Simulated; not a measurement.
## Response to strain in hypothetical cubic perovskite CsVO3

The reference is CsVO₃ in the cubic perovskite structure (space group Pm-3m, No. 221; a = 3.9652 Å; a hypothetical phase, not in the database extracts checked).

Strains are applied to the cell and any free atomic positions relax.

Computed with r2SCAN (PAW, no SOC).

Computed cases, in order: isotropic strain −5.12 %; isotropic strain −0.74 %; the unstrained base; isotropic strain +0.98 %.

**Question.** Between which two neighbouring cases does the band gap open or close?

**Answer.** Between isotropic strain −5.12 % (zero) and isotropic strain −0.74 % (0.06 eV). The whole series: isotropic strain −5.12 %: zero; isotropic strain −0.74 %: 0.06 eV; the unstrained base: 0.09 eV; isotropic strain +0.98 %: 0.12 eV.

Whether these cells are dynamically stable was not tested. Starting moments died away, wholly or in part, for the base; another magnetic solution may exist. No Hubbard U is applied, and correlation can decide whether such a compound is a metal. The final runs are not spin-polarised. Many cubic perovskites are stable only at high temperature; tilts and polar distortions were not tested. The zero or small gap of CsVO3 can change with the level of theory.
